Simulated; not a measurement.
Structures of equal composition on the (111) surface of silicon (Si plane on top): (√3x√3)R30° In adatom at H3; (√3x√3)R30° In adatom at T4. The slabs share one bottom face, and each structure is named by its start. These are constructed structures in small cells; real faces may alloy, dewet or reconstruct in larger ones, and not all known structures of the face are among them. Slabs of about 13 Å with all that they carry, Fermi-Dirac smearing of 0.025 eV. Bottom of the slabs: F caps. Relaxed from the named starts with such symmetry as they have, on meshes of like density; energies extrapolated to zero smearing; no spin-orbit coupling, no U. Spin-polarised runs, if any, are marked in brackets, and their order is one that fits the cell; the others ran without spin. Where a second, spin-polarised start was run, the lower counts.

Level of theory: r2SCAN, at the PBE geometry (plane waves to 500 eV, PAW).

Problem. Rank these by energy per 1x1 cell (lowest first), as r2SCAN, at the PBE geometry gives it.

Solution. (√3x√3)R30° In adatom at T4 (0.000 eV), (√3x√3)R30° In adatom at H3 (0.051 eV)
